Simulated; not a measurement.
# BaZrO3: response to strain

The parent structure is BaZrO$_{3}$ in the cubic perovskite structure (space group Pm-3m, No. 221).

```
CELL_PARAMETERS angstrom
      4.18064     0.00000     0.00000
      0.00000     4.18064     0.00000
      0.00000     0.00000     4.18064
ATOMIC_POSITIONS crystal
  Ba 0.00000 0.00000 0.00000
  Zr 0.50000 0.50000 0.50000
  O  0.50000 0.00000 0.50000
  O  0.00000 0.50000 0.50000
  O  0.50000 0.50000 0.00000
```

Cartesian axes are those of the cell as printed.

Strains are applied to the cell and any free atomic positions relax.

The values are results of PBEsol, without spin-orbit coupling, not measurements.

Candidates:
(a) uniaxial strain ε_zz = −3.00 %
(b) uniaxial strain ε_zz = −2.40 %
(c) uniaxial strain ε_zz = −0.60 %
(d) uniaxial strain ε_zz = −1.80 %

Notes on the quantities. energy relative to the base: free energy F.

### Question
Order them by energy relative to the base, highest first.

### Answer
(a) uniaxial strain ε_zz = −3.00 % (+15 meV/atom), (b) uniaxial strain ε_zz = −2.40 % (+9.2 meV/atom), (d) uniaxial strain ε_zz = −1.80 % (+5.0 meV/atom), (c) uniaxial strain ε_zz = −0.60 % (+0.5 meV/atom)

No phonon test of stability was made.
